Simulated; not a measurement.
Levels about the gap of amorphous Si₂₄O₄₈Fe (73 atoms in a cell of 1100 Å³, 2.26 g/cm³; zone centre alone, so wide bands show as single levels with stretches between that a denser mesh fills), at the geometry that PBE relaxed, where it gives 0.5 GPa on a denser mesh. The participation number counts the atoms over which a state spreads; weights are charges in smoothed Voronoi cells. The levels come from a single point, so bond lengths are those of that geometry. Method of the levels: PBE, scalar-relativistic without spin-orbit coupling. Sampling: the zone centre alone; Fermi-Dirac width 0.01 eV; collinear spin, started from moments on atoms; no Hubbard U, moments started parallel, and no other order was tried (at the end a net moment of 4.0 μB). In the spin-polarised cell the level spacing at the Fermi energy can part levels of unlike spin. At PBE the levels at both edges of the gap are localised (band-tail or defect states), and the nearest spread-out levels lie 5.4 eV apart at the zone centre. The gap of 0.25 eV itself lies between a filled level mostly on a Si atom with 3 neighbours and an empty level on Fe, so it is a value of this cell.

A CHGNet melt-quench gave the starting glass, which DFT then relaxed. O atoms were pushed apart under 1.9 Å during the dynamics, to hinder bonds among them. The hot cell started wider than the set density and was brought back towards it in steps. It is the lowest in DFT energy of 2 quenches. It is a model cell: composition and starting density were chosen by hand, and all elements were melted together. No dispersion term was used. Its density started from a set value of 2.26 and ended at 2.26 g/cm³. The quench (nominally 480 K/ps over its main leg) was far faster than any real one, so the model tends to hold more defects than a real film. Values belong to this one cell and scatter from quench to quench. The volume was held where the preparation left it, at a PBE pressure of 0.5 GPa. Stress components on the final sampling reach 2.0 GPa. On a 2×2×2 Γ-centred mesh force components of up to 0.13 eV/Å stay, since the relaxation ran on the zone centre alone.

| E - E(highest filled), eV | filling | spin | participation number | largest on | weight Fe | weight O | weight Si |
|---|---|---|---|---|---|---|---|
| -2.60 | filled | up | 3.0 | Fe, 5 neighbours | 0.55 | 0.43 | 0.02 |
| -2.14 | filled | up | 1.3 | Fe, 5 neighbours | 0.89 | 0.10 | 0.01 |
| -2.11 | filled | up | 2.5 | Fe, 5 neighbours | 0.58 | 0.40 | 0.02 |
| -1.66 | filled | up | 2.7 | Fe, 5 neighbours | 0.55 | 0.41 | 0.03 |
| -0.33 | filled | dn | 1.3 | Fe, 5 neighbours | 0.88 | 0.10 | 0.02 |
| -0.01 | filled | up | 2.6 | Si, 3 neighbours | 0.00 | 0.36 | 0.64 |
| 0.00 | filled | dn | 2.8 | Si, 3 neighbours | 0.02 | 0.35 | 0.62 |
| 0.25 | empty | dn | 1.4 | Fe, 5 neighbours | 0.86 | 0.12 | 0.02 |
| 0.85 | empty | dn | 1.3 | Fe, 5 neighbours | 0.88 | 0.11 | 0.01 |
| 1.13 | empty | dn | 1.6 | Fe, 5 neighbours | 0.79 | 0.19 | 0.02 |
| 1.34 | empty | dn | 1.5 | Fe, 5 neighbours | 0.82 | 0.15 | 0.02 |
| 2.01 | empty | up | 56.5 | O, 2 neighbours | 0.04 | 0.65 | 0.32 |
| 2.07 | empty | dn | 57.5 | O, 2 neighbours | 0.03 | 0.64 | 0.33 |
| 3.34 | empty | up | 18.6 | Si, 4 neighbours | 0.02 | 0.58 | 0.40 |

Most localised among these is the filled level at -2.14 eV, on a Fe atom, which has 5 neighbours (O 1.91 Å, O 2.03 Å, O 2.07 Å, O 2.17 Å, O 2.34 Å).
